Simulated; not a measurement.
The parent structure is Sr in the fcc (Cu type) structure (space group Fm-3m, No. 225; a = 6.0289 Å). Axes: x, y, z lie along the cube axes.

Computed with plane-wave PAW DFT at the PBE level (unnamed code 420 eV), spin-orbit coupling left out, earlier PAW set.

Strains are applied to the cell and any free atomic positions relax; under biaxial strain the out-of-plane vector relaxes too.

One change was made to it. Results:

| quantity | base | after |
|---|---|---|
| energy relative to the base (free energy F) | 0 meV/atom | +39 meV/atom |
| pressure | 0.0 GPa | 2.0 GPa |

Q: Which change produced these results?
A) isotropic strain −4.41 %
B) isotropic strain +3.93 %
C) biaxial strain −0.45 %, plane normal [001], relaxed out of plane
D) isotropic strain +0.65 %

A: A, isotropic strain −4.41 %. For comparison, the energy relative to the base in the other runs: isotropic strain +3.93 % gives +25 meV/atom; isotropic strain +0.65 % gives +0.7 meV/atom; biaxial strain −0.45 %, plane normal [001], relaxed out of plane gives +0.1 meV/atom.

No phonon test of stability was made.
